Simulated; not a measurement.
**Pressure series in MoS2**

Base system: MoS2 (space group P6_3/mmc, No. 194; layered, stacked along the Cartesian z axis).

```
CELL_PARAMETERS angstrom
      3.10900     0.00000     0.00000
     -1.55450     2.69247     0.00000
      0.00000     0.00000    11.70898
ATOMIC_POSITIONS crystal
  Mo 0.66667 0.33333 0.25000
  Mo 0.33333 0.66667 0.75000
  S  0.66667 0.33333 0.88351
  S  0.33333 0.66667 0.38351
  S  0.33333 0.66667 0.11649
  S  0.66667 0.33333 0.61649
```

Cell and atoms are relaxed at each pressure.

Computed with PBEsol-D3(BJ) (PAW; 420 eV plane waves; spin-orbit coupling left out).

```csv
P (GPa),V (Å³/atom)
-2.00,16.923
-0.99,16.594
0.30,16.264
0.70,16.175
1.50,16.010
3.00,15.738
4.99,15.428
7.50,15.098
10.00,14.809
```

Task: Fit a third-order Birch–Murnaghan equation of state.

Result: Least squares on P(V) = (3B₀/2)[(V₀/V)^(7/3) − (V₀/V)^(5/3)]·[1 + (3/4)(B₀′ − 4)((V₀/V)^(2/3) − 1)] gives V₀ = 16.34 Å³/atom, B₀ = 68 GPa and B₀′ = 8.6.

Between the base and pressure 7.5 GPa the gap moves from 0.52 eV to 0.16 eV, a mean slope of -48 meV/GPa.

Load acts through the strain it causes; cell and atoms are relaxed under it. No phonon test of stability was made. Competing high-pressure phases were not computed. The zero or small gap of MoS2 under pressure 5 GPa, MoS2 under pressure 7.5 GPa and MoS2 under pressure 10 GPa can change with the level of theory.
